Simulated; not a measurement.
Start from Mg3Sb2 (space group P-3m1, No. 164; a = 4.5959 Å, c = 7.2716 Å).

(Cell as relaxed with PBE.)

Levels (PAW): PBE (420 eV, spin-orbit coupling left out); r2SCAN (500 eV, scalar-relativistic without spin-orbit coupling).

Each level relaxes its own structure.

```json
[
 {"base": "volume per atom", "PBE": "26.60 Å³", "r2SCAN": "26.18 Å³"},
 {"base": "lattice parameter a", "PBE": "4.596 Å", "r2SCAN": "4.567 Å"},
 {"base": "band gap", "PBE": "0.15 eV", "r2SCAN": "0.61 eV"}
]
```

The change: hydrostatic tension (pressure −2 GPa).

| quantity | PBE | r2SCAN |
|---|---|---|
| valence-band top at Γ (three highest levels, from the VBM) | 0.00, -0.33, -0.33 eV | 0.00, -0.35, -0.35 eV |
| c/a ratio | 1.588 | 1.593 |
| lattice parameter a | 4.673 Å | 4.635 Å |
| band gap | 0.12 eV | 0.62 eV |
| smallest direct gap | 0.78 eV | 1.58 eV |

PBE's c/a ratio lies 0.005 below r2SCAN's; PBE's lattice parameter a lies 0.038 Å above r2SCAN's (0.8 %); PBE's band gap lies 0.494 eV below r2SCAN's; PBE's smallest direct gap lies 0.80 eV below r2SCAN's. Neither level is exact; r2SCAN is the comparison here, not a measurement.

Spin-orbit coupling, missing from the scalar runs, can matter with Sb. Load acts through the strain it causes; cell and atoms are relaxed under it. Whether these cells are dynamically stable was not tested. A zero or small gap of Mg3Sb2 can be the functional's error rather than a property of the material.
